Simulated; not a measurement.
```
CELL_PARAMETERS angstrom
      4.20955     0.00000     0.00000
     -2.10477     3.64558     0.00000
      0.00000     0.00000    34.47112
ATOMIC_POSITIONS crystal
  In 0.00000 0.00000 0.00009
  P  0.00000 0.00000 0.07516
  In 0.66667 0.33333 0.10012
  P  0.66667 0.33333 0.17496
  In 0.33333 0.66667 0.19995
  P  0.33333 0.66667 0.27478
  In 0.00000 0.00000 0.29991
  P  0.00000 0.00000 0.37498
  In 0.33333 0.66667 0.39993
  P  0.33333 0.66667 0.47474
  In 0.66667 0.33333 0.49985
  P  0.66667 0.33333 0.57490
  In 0.33333 0.66667 0.59998
  P  0.33333 0.66667 0.67499
  In 0.66667 0.33333 0.70007
  P  0.66667 0.33333 0.77509
  In 0.33333 0.66667 0.80017
  P  0.33333 0.66667 0.87521
  In 0.66667 0.33333 0.90016
  P  0.66667 0.33333 0.97497
```

These are PBE (plane waves to 420 eV, PAW) values and carry that method's errors. Spin–orbit coupling is left out; PBE gaps are too small against experiment. Its k-point mesh 9×9×2, Fermi–Dirac width 0.01 eV.

**Question.** Which polytype is this, and how does it compare with the cubic form?

**Answer.** InP 10H (hcchchhhhc), stacking ACBABCBCBC, hexagonality 60 %, space group P3m1 (a stacking that need not occur in nature); +3.2 meV/atom against 3C, layer spacing over a = 0.8189 (ideal 0.8165).
